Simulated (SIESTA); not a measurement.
SIESTA run on Sn (P-1, 2 atoms in the cell): self-consistent single point.

Computed with GGA PBE, numerical atomic orbitals DZP, PseudoDojo PBE standard norm-conserving potentials (rewritten from UPF to PSML) (SIESTA).

The change in words: atoms moved at random. Reference geometry:
```yaml
crystal:
  lattice:
    - [-2.91500, 2.91500, 1.59000]
    - [2.91500, -2.91500, 1.59000]
    - [2.91500, 2.91500, -1.59000]
  atoms:
    - { symbol: Sn, position: [0.25000, 0.75000, 0.50000] }
    - { symbol: Sn, position: [0.00000, 0.00000, 0.00000] }
```

Reference input (self-consistent single point, DFT, GGA PBE, numerical atomic orbitals DZP, PseudoDojo PBE standard norm-conserving potentials (rewritten from UPF to PSML)): XC.functional = GGA; XC.authors = PBE; potentials = PseudoDojo PBE standard; PAO.BasisSize = DZP; PAO.EnergyShift = 0.01 Ry; MeshCutoff = 350 Ry; kgrid.MonkhorstPack = 8 8 8; OccupationFunction = MP; OccupationMPOrder = 0; ElectronicTemperature = 100 meV; MaxSCFIterations = 150; SCF.Mixer.Method = Broyden. This run's input differs from it in these lines:

```diff
@@ -17,4 +17,4 @@
 %block AtomicCoordinatesAndAtomicSpecies
-     2.915000000    0.000000000    0.795000000  1
-     0.000000000    0.000000000    0.000000000  1
+     2.895017675    0.032627595    0.795901530  1
+     0.019982325   -0.032627595   -0.000901530  1
 %endblock AtomicCoordinatesAndAtomicSpecies
```

The program printed (abridged):

```
        iscf     Eharris(eV)        E_KS(eV)     FreeEng(eV)     dDmax    Ef(eV) dHmax(eV)
   scf:    1    -4288.152537    -4288.388051    -4288.393292  0.843307 -3.318743  2.840596
   scf:    2    -4288.656304    -4288.526312    -4288.531840  0.042381 -3.395557  1.852748
   scf:    3    -4288.697258    -4288.624545    -4288.630653  0.074727 -3.536127  0.036933
   scf:    4    -4288.624681    -4288.624621    -4288.630730  0.001526 -3.539008  0.005441
   scf:    5    -4288.624665    -4288.624645    -4288.630744  0.000377 -3.539258  0.005110
   scf:    6    -4288.624657    -4288.624651    -4288.630746  0.000340 -3.538943  0.001407
   scf:    7    -4288.624657    -4288.624654    -4288.630747  0.000141 -3.538956  0.001076
   scf:    8    -4288.624658    -4288.624656    -4288.630747  0.000095 -3.538980  0.000719
SCF Convergence by DM+H criterion
max |DM_out - DM_in|         :     0.0000953022
max |H_out - H_in|      (eV) :     0.0007193613
SCF cycle converged after 8 iterations

Using DM_out to compute the final energy and forces

siesta: E_KS(eV) =            -4288.6247

siesta: E_KS - E_eggbox =     -4288.6247

siesta: Atomic forces (eV/Ang):
     1    0.179704   -0.293015   -0.013300
     2   -0.179704    0.293015    0.013300
   Tot   -0.000000   -0.000000   -0.000000
   Max    0.293015
   Res    0.198602    sqrt( Sum f_i^2 / 3N )
   Max    0.293015    constrained

Stress tensor Voigt[x,y,z,yz,xz,xy] (kbar):      -31.54      -36.60      -35.15       -5.93       -3.48        0.03
(Free)E + p*V (eV/cell)    -4287.4695
Target enthalpy (eV/cell)    -4288.6307

siesta: Program's energy decomposition (eV):
siesta: FreeEng =     -4288.630747

   [... lines left out ...]
siesta:    -0.019685    0.000020   -0.002170
siesta:     0.000020   -0.022842   -0.003699
siesta:    -0.002170   -0.003699   -0.021936

siesta: Cell volume =         54.042351 Ang**3

siesta: Pressure (static):
siesta:                Solid            Molecule  Units
siesta:           0.00023403          0.00020132  Ry/Bohr**3
siesta:           0.02148752          0.01848409  eV/Ang**3
siesta:          34.42679656         29.61477126  kBar
```

The run converged in 8 iterations. Against the reference run the free energy rises by 6.6 meV/atom, the pressure stays near 3.44 GPa while the yy stress (positive for compression) goes from 3.33 to 3.66 GPa and the largest force goes from 0.000 to 0.344 eV/Å.

The starting cell has typed, rounded lattice constants, without a prior relaxation at this level. For this run, on top of that: atoms moved at random. Values carry the incompleteness of an atom-centred basis. With a pressure of about 3 GPa the cell is away from its equilibrium volume at this level.
